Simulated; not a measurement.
The parent structure is Ti in the hcp (Mg type) structure (space group P6_3/mmc, No. 194; a = 2.940 Å, c = 4.654 Å; relaxed with 0.1 eV smearing). Axes: x lies along a and z along c of the hexagonal cell.

Structures relaxed with PBE/PAW, no SOC.

Base:

Simulated powder pattern, Mo Kα, λ = 0.71073 Å (kinematic, ideal powder, no thermal factors, no anomalous dispersion; the 14 strongest lines at most, above 2 %, up to 2θ = 40°):

| 2θ (°) | I/Imax (%) | hkl |
|---|---|---|
| 16.05 | 24 | (100) |
| 17.57 | 25 | (002) |
| 18.31 | 100 | (101) |
| 23.88 | 15 | (102) |
| 27.98 | 17 | (110) |
| 31.12 | 18 | (103) |
| 32.42 | 2.6 | (200) |
| 33.23 | 19 | (112) |
| 33.65 | 14 | (201) |
| 35.57 | 2.5 | (004) |
| 37.11 | 3.2 | (202) |
| 39.24 | 2.6 | (104) |

It is then changed as follows: the symmetric strain tensor [-0.0224 -0.0034 0.0049; -0.0034 0.0050 -0.0045; 0.0049 -0.0045 0.0019]; the atoms relax in the strained cell.

Question: Where do the lines fall after the change?

Answer: 
Simulated powder pattern, Mo Kα, λ = 0.71073 Å (kinematic, ideal powder, no thermal factors, no anomalous dispersion; the 18 strongest lines at most, above 2 %, up to 2θ = 40°):

```
2θ (°)  I/Imax (%)       hkl
------  ----------  --------
15.97           21     (010)
16.26           27  (1 -1 0)
16.35           30     (100)
17.54           83     (002)
18.16           60  (0 1 -1)
18.30           59     (011)
18.39           53  (1 -1 1)
18.54           49     (101)
18.60          100  (-1 1 1)
27.96           19  (1 -2 0)
28.13           18     (110)
28.64           18  (2 -1 0)
30.91           11  (0 1 -3)
31.16           11     (013)
33.00           11  (1 -2 2)
33.30           10  (1 1 -2)
33.39           26  (-1 2 2)
33.62          9.9  (2 -1 2)
```

The indices refer to the base's conventional cell; one index is shown for lines that coincide. The space group is now P-1 (No. 2).

No symmetry-breaking start was tried, so stability is untested. No spin polarisation for Ti.
